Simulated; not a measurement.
# Worked example: self-consistent single point of CuAgO2 (Pmmm, 4 atoms in the cell) in the unnamed code

Level of theory: PBEsol, PAW files made with PBE (plane waves; the unnamed code).

This input was run:

Unnamed-code input:
```yaml
# CuAgO2
crystal:
  lattice:
    - [2.833620, 0.000000, 0.000000]
    - [0.000000, 3.374349, 0.000000]
    - [0.000000, 0.000000, 5.437145]
  atoms:
    - { symbol: Cu, position_ang: [1.416810, 1.687175, 2.718573] }
    - { symbol: Ag, position_ang: [0.000000, 0.000000, 0.000000] }
    - { symbol: O, position_ang: [0.000000, 1.687175, 1.472651] }
    - { symbol: O, position_ang: [0.000000, 1.687175, 3.964494] }
basis:
  ecutwfc: 420.0 eV
kpoints:
  mp_grid:
    grid: [10, 9, 6]
hamiltonian:
  xc: pbesol
  pseudopotentials:
    paw: { folder: ./paw }
    kind: paw
scf:
  occupations:
    method: fermi_dirac
    width: 0.1 eV
output:
  forces: true
  eigenvalues: true
  stress: true
```

The program printed (abridged):

```
Pseudopotentials: kind: paw
Pseudopotential: Cu, paw, valence charge 19
Pseudopotential: Ag, paw, valence charge 19
Pseudopotential: O, paw, valence charge 6
Crystal: 4 atoms, lattice volume = 51.988 Å³
Basis set: ecut = 420 eV, 1025 PW (Γ), exchange–correlation on 40×48×80 points (8 copies of the dense FFT grid, shifted against one another)
Bands: 30, of which v1, the nominal top of the filled ones, is band 25 counted from 1 (24 counted from 0)
Symmetry: 8 space group operations
Space group: Pmmm (ITA 47), of the structure as read, at distance tolerance 3.7e-5 Å
k-points: 120 of 540
PAW frozen core: Cu, regenerated for the run's functional, and the local potential with it
PAW frozen core: Ag, regenerated for the run's functional, and the local potential with it
PAW frozen core: O, regenerated for the run's functional, and the local potential with it
Initial density: superposition of atomic densities (chi_scale 0.1, normalization cell, long waves kept (reshape's long-wave potential 0.10 eV rms))
Initial wavefunctions: pseudopotential atomic-orbital guess
Eigensolver: davidson
Functional: x = pbesol(κ = 0.804, μ = 0.12345679012345678), c = pbesol(β = 0.046)
SCF iter   1: F=—  HF=-15230.003603 eV  |F-HF|=—  |Δ(HF+E_count)|=         —  Δρ=1.35e-1  dr2=6.96e0  ethr=3.10e-3  ⟨swp⟩=5.2  Hψ=12342  notcnv=0
all-band conjugate gradients solve this SCF's bands
preconditioner: auto → LDOS
SCF iter   2: F=—  HF=-15229.642087 eV  |F-HF|=—  |Δ(HF+E_count)|=   3.62e-1  Δρ=8.77e-2  dr2=2.96e0  ethr=3.10e-3  ⟨swp⟩=2.9  Hψ=8343  notcnv=0
SCF iter   3: F=—  HF=-15229.466578 eV  |F-HF|=—  |Δ(HF+E_count)|=   1.76e-1  Δρ=8.54e-2  dr2=2.74e0  ethr=3.10e-3  ⟨swp⟩=2.0  Hψ=7916  notcnv=0
SCF iter   4: F=—  HF=-15229.314363 eV  |F-HF|=—  |Δ(HF+E_count)|=   1.52e-1  Δρ=5.34e-2  dr2=1.08e0  ethr=3.10e-3  ⟨swp⟩=1.7  Hψ=4623  notcnv=0
SCF iter   5: F=—  HF=-15229.211337 eV  |F-HF|=—  |Δ(HF+E_count)|=   1.03e-1  Δρ=1.54e-2  dr2=9.36e-2  ethr=2.17e-3  ⟨swp⟩=1.9  Hψ=3875  notcnv=0
SCF iter   6: F=—  HF=-15229.203722 eV  |F-HF|=—  |Δ(HF+E_count)|=   7.62e-3  Δρ=2.01e-3  dr2=1.41e-3  ethr=1.87e-4  ⟨swp⟩=1.0  Hψ=4516  notcnv=0
SCF iter   7: F=—  HF=-15229.203635 eV  |F-HF|=—  |Δ(HF+E_count)|=   8.66e-5  Δρ=3.65e-4  dr2=5.76e-5  ethr=2.82e-6  ⟨swp⟩=2.0  Hψ=4264  notcnv=0
SCF iter   8: F=—  HF=-15229.203614 eV  |F-HF|=—  |Δ(HF+E_count)|=   2.19e-5  Δρ=1.81e-4  dr2=2.25e-5  ethr=1.15e-7  ⟨swp⟩=2.2  Hψ=5059  notcnv=0
SCF iter   9: F=—  HF=-15229.203611 eV  |F-HF|=—  |Δ(HF+E_count)|=   2.82e-6  Δρ=3.64e-5  dr2=4.91e-7  ethr=4.49e-8  ⟨swp⟩=1.1  Hψ=3615  notcnv=0
SCF iter  10: F=-15229.203611 eV  HF=-15229.203611 eV  |F-HF|=1.23e-8  |Δ(HF+E_count)|=   6.41e-8  Δρ=1.12e-5  dr2=4.86e-8  ethr=2.00e-10  ⟨swp⟩=4.7  Hψ=13294  notcnv=0
SCF 1 converged in 10 iterations: F = -15229.203611 eV  dr2 = 4.86e-8
SCF converged after 10 iterations
Free energy (F): -15229.203611 eV
Harris-Foulkes:  -15229.203611 eV  (|F-HF|=1.23e-8)
Internal energy: -15229.138269 eV  (E = F + TS)
E sigma→0 (E₀):  -15229.170940 eV
Entropy (-TS):   -0.065341 eV (-16.335 meV/atom)
Fermi energy:    10.229122 eV
--- Per-component energies (eV) ---
  E_band       = -826.367834
  E_kinetic    = 1055.948953
  E_local      = -8674.638157  (includes V_loc(G=0)·N_el)
  E_nonlocal   = 1025.138102
  E_hartree    = 3770.651848
  E_xc         = -364.495392
  E_vxc        = -466.505667  (∫ρ·V_xc dr)
  E_paw        = -5970.406013  (= ΣΔE_a)
  E_vpaw       = -1307.625675  (= ΣTr[D̂ρ^β])
  E_aug_tail   = 0.002576  (compensation charges beyond the density's cutoff)
  E_ewald      = -6071.939706
  E_core_change = 0.599519  (= ΣΔE_core)
  E_smearing   = -0.065341  (= −TS)
  E_closure    = 0.000000  (closes the sum)
  Σ components = -15229.203611   (vs F -15229.203611, Δ=0.00e0)
--- Forces (eV/Å), atoms counted from 1 ---
  atom   1  Cu     0.00000000     0.00000000     0.00000000
  atom   2  Ag    -0.00000000     0.00000000     0.00000000
  atom   3  O      0.00000000    -0.00000000    -0.03083258
  atom   4  O      0.00000000     0.00000000     0.03083258
  max |Σ_I F_I| component: 3.47e-18 eV/Å
--- Stress (GPa, compression-positive) ---
       -2.766690       0.000000      -0.000000
        0.000000      -4.054481      -0.000000
       -0.000000      -0.000000      -5.852697
  P = ⅓ Tr σ = -4.2246 GPa (-42.246 kbar)
  The stress holds the Pulay correction. Without it, at fixed plane waves, as pw.x and ABINIT print it: P = -4.5874 GPa
--- Band table (eV; the first three rows and the last of 120) ---
  k-point 0: bands = ["-102.5755", "-80.8459", "-60.3068", "-60.2672", "-59.6714", "-44.3518", "-44.3324", "-44.3169", "-8.9457", "-7.7457", "2.6077", "4.5072", "4.6088", "5.3713", "6.3428", "6.6805", "7.0354", "7.3950", "7.4080", "7.4451", [...]
  k-point 1: bands = ["-102.5755", "-80.8459", "-60.3068", "-60.2672", "-59.6714", "-44.3518", "-44.3324", "-44.3169", "-8.8984", "-7.8136", "2.8220", "4.5181", "4.6240", "5.3750", "6.1641", "6.4483", "6.9441", "7.0280", "7.4483", "7.6111", [...]
  k-point 2: bands = ["-102.5755", "-80.8459", "-60.3068", "-60.2672", "-59.6714", "-44.3518", "-44.3324", "-44.3169", "-8.7822", "-7.9704", "3.4085", "4.5408", "4.6570", "5.3179", "5.5202", "6.1625", "6.7673", "6.9579", "7.4550", "7.5767", [...]
  k-point 119: bands = ["-102.5743", "-80.8377", "-60.3258", "-60.2648", "-59.6713", "-44.4390", "-44.3561", "-44.3060", "-7.9473", "-7.6582", "3.9836", "4.3970", "4.6332", "5.0933", "5.1190", "5.4220", "6.1995", "7.2438", "7.3743", "7.4037", [...]
```

The run converged in 10 iterations.

The starting cell comes from a database of computed structures (which also holds hypothetical and non-ambient phases and stackings), without a prior relaxation at this level. Its lattice was rescaled by a random factor within 2.5 % of one. Spin polarisation is off, so a magnetic state, if there is one, cannot be reached. With a pressure of about -4 GPa the cell is away from its equilibrium volume at this level. The unnamed code's pressure includes its estimate of the finite-basis (Pulay) stress. The run gives no clean gap (levels at the Fermi energy touch, overlap or are partly filled at this smearing), which alone does not show that the compound is a metal.
